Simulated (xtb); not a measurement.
xtb 6.7.1, GFN2-xTB: Nb(NMe2)3(Me)2 (C[N](C)[Nb]([CH3])([CH3])([N](C)C)[N](C)C), 36 atoms. The geometry is a generated start, not checked to be a minimum at this level.

| Item | Result |
|---|---|
| method | GFN2-xTB |
| --acc | 1 (default) |
| --etemp (K) | 300 (default) |
| detailed input (--input) | none: ANC optimiser, Lindh (1995) Hessian, microcycle=20, maxdispl=1.0, hlow=0.01 (default) |
| basis functions | 78 |
| valence electrons | 76 |

Charge 0 and multiplicity 1 are set for this test and not shown to be the ground state.

The structure is relaxed from this start with --opt LEVEL for the levels crude, sloppy, loose, lax, normal, tight, vtight, extreme, once each. Up to the end of the extreme run atoms move by at most 1.0 Å along an axis.

Which level is enough to come within 5 meV of the tightest end point?

vtight: 190 cycles against 191, ending 0.0012 meV above.

```
level    cycles  energy above the extreme run (meV)  gradient norm (eV/Å)
-------  ------  ----------------------------------  --------------------
crude         2                                  60                  0.11
sloppy        2                                  60                  0.11
loose         2                                  60                  0.11
lax          24                                  22                  0.12
normal       28                                  22                 0.100
tight        43                                  20                 0.094
vtight      190                          under 0.01                 0.094
extreme     191                                   —                 0.094
```
